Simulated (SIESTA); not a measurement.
A relaxation of cell and atoms of Mg (R-3m, 3 atoms in the cell) with SIESTA.

Method: GGA PBEsol, numerical atomic orbitals TZP, PseudoDojo PBEsol standard norm-conserving potentials (rewritten from UPF to PSML) (SIESTA 5.4.2).

The change in words: atoms on their sites; MeshCutoff: 300 Ry → 150 Ry; MD.TypeOfRun: default → Broyden; MD.Steps: default → 40; MD.MaxForceTol: default → 0.02 eV/Ang; MD.VariableCell: default → true; MD.MaxStressTol: default → 0.05 GPa. Reference geometry:
```
CELL_PARAMETERS angstrom
      1.58792     0.91678     7.67678
     -1.58792     0.91678     7.67678
      0.00000    -1.83357     7.67678
ATOMIC_POSITIONS crystal
  Mg 0.00217 0.00217 0.00217
  Mg 0.22193 0.22193 0.22193
  Mg 0.77807 0.77807 0.77807
```

Reference input (self-consistent single point, DFT, GGA PBEsol, numerical atomic orbitals TZP, PseudoDojo PBEsol standard norm-conserving potentials (rewritten from UPF to PSML)): XC.functional = GGA; XC.authors = PBEsol; potentials = PseudoDojo PBEsol standard; PAO.BasisSize = TZP; PAO.EnergyShift = 0.01 Ry; MeshCutoff = 300 Ry; kgrid.MonkhorstPack = 4 4 4; OccupationFunction = MP; OccupationMPOrder = 0; ElectronicTemperature = 100 meV; MaxSCFIterations = 150; SCF.Mixer.Method = Pulay. This run's input differs from it in these lines:

```diff
@@ -17,3 +17,3 @@
 %block AtomicCoordinatesAndAtomicSpecies
-     0.000000000   -0.000000004    0.094484130  1
+     0.000000000    0.000000000    0.000000000  1
     -0.000000000   -0.000000419    9.658750121  1
@@ -26,3 +26,3 @@
 PAO.EnergyShift              0.01 Ry
-MeshCutoff                   300 Ry
+MeshCutoff                   150 Ry
 %block kgrid.MonkhorstPack
@@ -42,2 +42,7 @@
 Diag.ParallelOverK           true
+MD.TypeOfRun                 Broyden
+MD.Steps                     40
+MD.MaxForceTol               0.02 eV/Ang
+MD.VariableCell              true
+MD.MaxStressTol              0.05 GPa
 WriteForces                  true
```

Output, abridged:

```
        iscf     Eharris(eV)        E_KS(eV)     FreeEng(eV)     dDmax    Ef(eV) dHmax(eV)
   scf:    1    -4833.437121    -4839.043326    -4839.053864  0.877444 -2.716054  3.214263
   scf:    2    -4839.119351    -4839.081817    -4839.092439  0.054429 -2.733708  2.288811
   scf:    3    -4839.154865    -4839.120537    -4839.131489  0.117465 -2.777913  0.038346
   scf:    4    -4839.120536    -4839.120537    -4839.131496  0.001656 -2.779044  0.005123
   scf:    5    -4839.120546    -4839.120542    -4839.131498  0.000750 -2.779810  0.001519
   scf:    6    -4839.120543    -4839.120543    -4839.131498  0.000197 -2.780087  0.000789
   scf:    7    -4839.120543    -4839.120543    -4839.131498  0.000022 -2.780083  0.000363
   scf:    8    -4839.120543    -4839.120543    -4839.131498  0.000020 -2.780080  0.000017
   scf:    9    -4839.120543    -4839.120543    -4839.131498  0.000001 -2.780080  0.000001
SCF Convergence by DM+H criterion
max |DM_out - DM_in|         :     0.0000007729
max |H_out - H_in|      (eV) :     0.0000005766
SCF cycle converged after 9 iterations

Using DM_out to compute the final energy and forces

siesta: E_KS(eV) =            -4839.1205

siesta: E_KS - E_eggbox =     -4839.1205

siesta: Atomic forces (eV/Ang):
     1   -0.000000    0.000000   -0.000000
   [... lines left out ...]
siesta: Pressure (static):         14.51349442  kBar
siesta: Pressure (total):         14.51349442  kBar
No target stress found, assuming hydrostatic MD.TargetPressure.
Target stress (kBar)
outcell: Cell volume (Ang**3)        :     70.4104
        iscf     Eharris(eV)        E_KS(eV)     FreeEng(eV)     dDmax    Ef(eV) dHmax(eV)
siesta: Pressure (static):         -4.93643113  kBar
siesta: Pressure (total):         -4.93643113  kBar
outcell: Cell volume (Ang**3)        :     70.4104
siesta: FreeEng =     -4839.097427
   [... lines left out ...]
siesta:      2   -0.000000   -0.000000    0.081231
siesta:      3   -0.000000   -0.000000   -0.081251
siesta: ----------------------------------------
siesta:    Tot   -0.000000    0.000001   -0.000027

siesta: Stress tensor (static) (eV/Ang**3):
siesta:     0.000664   -0.000000   -0.000000
siesta:    -0.000000    0.000664    0.000000
siesta:    -0.000000    0.000000    0.007915

siesta: Constrained stress tensor (static) (eV/Ang**3):
siesta:     0.000664   -0.000000   -0.000000
siesta:    -0.000000    0.000664    0.000000
siesta:    -0.000000    0.000000    0.007915

siesta: Cell volume =         70.410402 Ang**3

siesta: Pressure (static):
siesta:                Solid            Molecule  Units
siesta:          -0.00003356          0.00002376  Ry/Bohr**3
siesta:          -0.00308108          0.00218198  eV/Ang**3
siesta:          -4.93643113          3.49591260  kBar
```

The relaxation ended unconverged. 

The starting cell comes from a database of computed structures (which also holds hypothetical and non-ambient phases and stackings), without a prior relaxation at this level. Its lattice was rescaled by up to half a per cent. Values carry the incompleteness of an atom-centred basis.

Cost on one core of a shared machine: roughly 10 min.
